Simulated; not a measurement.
**Predicting one run from its neighbours: the energy against the vacuum, a (110) slab of CsI (cut from a parent of space group no. 221; 6 atoms in the cell)**

```yaml
crystal:
  lattice:
    - [4.55629, 0.00000, 0.00000]
    - [0.00000, 6.44357, 0.00000]
    - [0.00000, 0.00000, 36.44350]
  atoms:
    - { symbol: Cs, position: [0.00000, 0.50000, 0.41160] }
    - { symbol: I, position: [0.50000, 0.00000, 0.41160] }
    - { symbol: Cs, position: [0.00000, 0.00000, 0.50000] }
    - { symbol: I, position: [0.50000, 0.50000, 0.50000] }
    - { symbol: Cs, position: [0.00000, 0.50000, 0.58840] }
    - { symbol: I, position: [0.50000, 0.00000, 0.58840] }
```

Level of theory: PBEsol, default PAW files made with PBE (plane waves).

Base settings: basis.ecutwfc = 420 eV; kpoints.mp_grid.grid = 4 3 1; hamiltonian.xc = pbesol; hamiltonian.pseudopotentials = {kind: paw} (the program's default PAW files); scf.occupations.method = fermi_dirac; scf.occupations.width = 0.01 eV.

The last step of the ladder, which sets the zero, is vacuum between outermost atoms (Å) = 30.0.

The starting cell has typed, rounded lattice constants, without a prior relaxation at this level. The slab is cut from that crystal, and its faces are unrelaxed. Its lattice was rescaled by up to half a per cent. Spin polarisation is off, though cut faces can carry moments; a gap of a slab can lie between surface states.

An empirical form: the interaction of two facing surfaces decays exponentially with the gap, by the tails of the wave functions or, on ionic faces, by the in-plane pattern of charges: ln|ΔF| = a + b·d. One k-point is taken across the vacuum.

| vacuum (Å) | size of F less the last step's (meV/atom) | ln of it |
|---|---|---|
| 4.0 | 49.59 | 3.904 |
| 5.0 | 16.17 | 2.783 |
| 6.0 | 6.34 | 1.847 |
| 7.0 | ? | ? |
| 8.0 | 0.95 | -0.051 |

Task: Fit the line to the 4 rows given and predict the withheld one.

Result: Means: x̄ = 5.7500, ȳ = 2.1207. Σ(x − x̄)(y − ȳ) = -8.572 and Σ(x − x̄)² = 8.750, so b = -0.9797 and a = ȳ − b·x̄ = 7.7540; the decay length is 1.02 Å. The largest residual of the fitted rows is 0.072. At x = 7.0 the line gives 0.896, that is 2.45 meV/atom. The run gave 2.45 meV/atom, a miss of 0.00 meV/atom (0 %). The table is a window of a longer ladder. The rows were chosen because the form fits them, the withheld one included, so this shows the method and is no test of the form.

Left out of this page: 7 runs of the series outside the window shown, repeating another row's setting, or not comparable.

Keys are those of the program.
